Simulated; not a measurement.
Consider a (001) superlattice of 2 double layers of GaSb and 14 of InSb (both in the zinc blende type), in-plane lattice that of GaSb; the cell holds Ga2Sb16In14.

These are PBE (plane waves to 420 eV, PAW) values and carry that method's errors. Scalar-relativistic, without spin–orbit coupling; with elements this heavy it can move edges by tenths of an eV. Its k-point mesh 7×7×1, Fermi–Dirac width 0.01 eV.

Predict its period and gap.


* **period**: 55.52 Å
* **in-plane lattice vector**: 4.400 Å
* **strain of bulk InSb held on this lattice, in plane and along the normal**: -6.24 %, then +6.20 %
* **PBE gap of the superlattice over the mesh and listed points off it**: none; the bands overlap by about 0.03 eV, so PBE makes it a semimetal
